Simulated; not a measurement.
The structure below was relaxed with r2SCAN+rVV10, spin-orbit coupling left out.

```yaml
crystal:
  lattice:
    - [3.53745, 0.00000, 0.00000]
    - [-1.76873, 3.06352, 0.00000]
    - [0.00000, 0.00000, 10.68997]
  atoms:
    - { symbol: S, position: [0.00000, 0.00000, 0.99624] }
    - { symbol: Pt, position: [0.33333, 0.66667, 0.88031] }
    - { symbol: S, position: [0.66667, 0.33333, 0.76485] }
    - { symbol: S, position: [0.00000, 0.00000, 0.49624] }
    - { symbol: Pt, position: [0.66667, 0.33333, 0.38031] }
    - { symbol: S, position: [0.33333, 0.66667, 0.26485] }
```

**Question.** Find the space group and the Wyckoff positions.

**Answer.** Space group P6₃mc (No. 186); a = 3.5375 Å, b = 3.5375 Å, c = 10.6900 Å, α = 90.00°, β = 90.00°, γ = 120.00°

```
atom  site  symmetry       x       y       z
----  ----  --------  ------  ------  ------
S       2a       3m.  0.0000  0.0000  0.4962
Pt      2b       3m.  0.6667  0.3333  0.3803
S       2b       3m.  0.3333  0.6667  0.2648
```

Each relaxation kept the symmetry of its starting cell; stability was not tested.
